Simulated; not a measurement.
Consider PtS (space group P4_2/mmc, No. 131; a = 3.475 Å, c = 6.067 Å). Axes: x, y, z lie along a, b, c of the conventional cell.

The values are results of PBEsol (plane waves to 420 eV, PAW, no spin-orbit coupling), not measurements.

One thing is altered: a pure shear with ε_xz = ε_zx = 0.0167; the atoms relax in the strained cell.

### Question
Predict the stress tensor and what it implies for the stiffness.

### Answer
Stress of the strained cell less that of the base (GPa, compression positive):
```
  -0.04    0.00   -0.96
   0.00   -0.03    0.00
  -0.96    0.00   -0.18
```

Then −Δσ/γ with γ = 2ε = 0.0334 gives secant stiffness values (nonlinear terms included at this strain): C55 ≈ 29 GPa.

No phonon test of stability was made.

The program is a code for electronic structure.
